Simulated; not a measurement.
# A computed series for PbS: pressure series

The reference is PbS in the rock salt structure (space group Fm-3m, No. 225; a = 5.903 Å).

Cell and atoms are relaxed at each pressure.

Method: DFT with PBEsol, PAW potentials and a 420 eV plane-wave cutoff, no spin-orbit coupling.

Notes on the quantities. enthalpy: H = E + PV relative to the base's energy.

| change | band gap | volume per atom | enthalpy |
|---|---|---|---|
| base | 0.19 eV | 25.71 Å³ | – |
| pressure −2 GPa | 0.33 eV | 26.66 Å³ | -0.33 eV/atom |
| pressure −1 GPa | 0.26 eV | 26.17 Å³ | -0.16 eV/atom |
| pressure 0.3 GPa | 0.17 eV | 25.58 Å³ | +0.05 eV/atom |
| pressure 0.7 GPa | 0.15 eV | 25.42 Å³ | +0.11 eV/atom |
| pressure 1.5 GPa | 0.10 eV | 25.11 Å³ | +0.24 eV/atom |
| pressure 3 GPa | zero | 24.57 Å³ | +0.47 eV/atom |
| pressure 10 GPa | zero | (withheld) | +1.50 eV/atom |

### Question
Complete the table.

### Answer

- pressure 10 GPa, volume per atom: 22.64 Å³

Spin-orbit coupling, missing from the scalar runs, can matter with Pb. Load acts through the strain it causes; cell and atoms are relaxed under it. No phonon test of stability was made. No other phases were tried under pressure. The base started in Pnma and relaxed to Fm-3m at this level. The final runs are not spin-polarised. Gaps under 0.05 eV, about the width of the smearing, are given as zero. A zero or small gap of PbS can be the functional's error rather than a property of the material.
